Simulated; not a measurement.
Consider CuCl (space group P3_121, No. 152; a = 3.976 Å, c = 8.974 Å; a hypothetical phase, not in the database extracts checked; made of chains).

The change: cell and atoms relaxed at a pressure of 3 GPa. The chains don't survive this: the cell goes over to another form (space group P6_422, No. 181; a = 3.673 Å, c = 8.294 Å), in which each Cu has four Cl neighbours at 2.30 Å instead of two at 2.12 Å. All levels below are those of this form.

Levels (PAW): PBEsol (420 eV, scalar-relativistic without spin-orbit coupling); HSE06 (420 eV, no spin-orbit coupling).

The geometry is relaxed with PBEsol.

| Quantity | Result |
|---|---|
| PBEsol lowest conduction level above the VBM at special points | Γ 0.35 eV; A 1.68 eV; L 2.28 eV |

### Question
How does going to HSE06 change the lowest conduction level above the VBM at special points?

### Answer
The lowest conduction level above the VBM at special points becomes Γ 2.18 eV; A 3.46 eV; L 4.16 eV (PBEsol: Γ 0.35 eV; A 1.68 eV; L 2.28 eV).

Single points use the geometry relaxed with PBEsol. The hybrid gap comes from the SCF mesh plus the semilocal run's edge points and a few special points and is an upper bound. The levels and masses belong to the bands next to the band gap. Load acts through the strain it causes; cell and atoms are relaxed under it. No phonon test of stability was made. No Hubbard U is applied. The final runs are not spin-polarised. Along this pressure series the structure jumps between 0 GPa and pressure 0.3 GPa; cells beyond that are another form of it. No dispersion term is included in the PBEsol runs.
